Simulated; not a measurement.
Terminations of the (111) surface of fcc Au, measured from the surface 'clean 1x1'. Atoms come from or go to: Au: fcc Au, Fe: bcc Fe, ferromagnetic, Ga: alpha gallium, Ge: germanium, Hf: hcp Hf, N: ½ N2(g), Nb: bcc Nb, Ni: fcc Ni, ferromagnetic, Sc: hcp Sc. ΔE is the energy of forming the row's surface from that one (negative: more stable at these reservoirs); the vacuum level's shift is aligned on the shared bottom. No zero-point or thermal terms. These are constructed structures in small cells; real faces may alloy, dewet or reconstruct in larger ones, and not all known structures of the face are among them. Slabs of about 12 Å with all that they carry, Fermi-Dirac smearing of 0.1 eV. Bottom of the slabs: a bare face, its two planes held. Relaxed from the named starts with such symmetry as they have, on meshes of like density; energies extrapolated to zero smearing; no spin-orbit coupling, no U. Spin-polarised runs, if any, are marked in brackets, and their order is one that fits the cell; the others ran without spin. A dash marks a value that is undefined for that row (no clear gap, or no work function of a gapped slab) or was not read reliably on its mesh.

Calculation: PBE (plane waves to 420 eV, PAW).

```
surface                                                                              atoms added per 1x1  ΔE per 1x1 (eV)  shift of the vacuum level (eV)  work function (eV)
-----------------------------------------------------------------------------------  -------------------  ---------------  ------------------------------  ------------------
a layer of Ni in place of the second plane [spin, 0.4 μB a cell]                            -1 Au, +1 Ni             0.39                           -0.26                4.92
a layer of Hf in place of the third plane                                                   -1 Au, +1 Hf            -0.62                           -0.23                4.97
a layer of Sc in place of the second plane                                                  -1 Au, +1 Sc            -0.82                           -0.87                4.30
(√3x√3)R30° layer of Ga, one a cell, on the site that continues the host's stacking            +0.333 Ga            -0.07                           -1.02                4.19
a pseudomorphic layer of Ge in the other hollow                                                    +1 Ge              [?]                           -1.04                4.15
(√3x√3)R30° layer of N, one a cell, on the site that continues the host's stacking              +0.333 N             0.88                            0.48                5.67
a layer of Ga in place of the second plane                                                  -1 Au, +1 Ga            -0.19                           -0.05                5.09
one row in 2 of the top plane missing                                                            -0.5 Au             0.20                           -0.29                4.88
a pseudomorphic layer of Hf in the other hollow                                                    +1 Hf              [?]                           -0.78                4.38
a pseudomorphic layer of Fe in the host's stacking [spin, 3.0 μB a cell]                           +1 Fe             1.18                           -0.76                4.39
a layer of Nb in place of the third plane                                                   -1 Au, +1 Nb            -0.22                           -0.26                4.92
p(2x2), one Au adatom                                                                           +0.25 Au              [?]                           -0.48                4.68
```

Task: Fill in the missing entries.

Result: 
- a pseudomorphic layer of Ge in the other hollow, ΔE per 1x1 (eV): -0.01
- a pseudomorphic layer of Hf in the other hollow, ΔE per 1x1 (eV): 0.48
- p(2x2), one Au adatom, ΔE per 1x1 (eV): 0.17
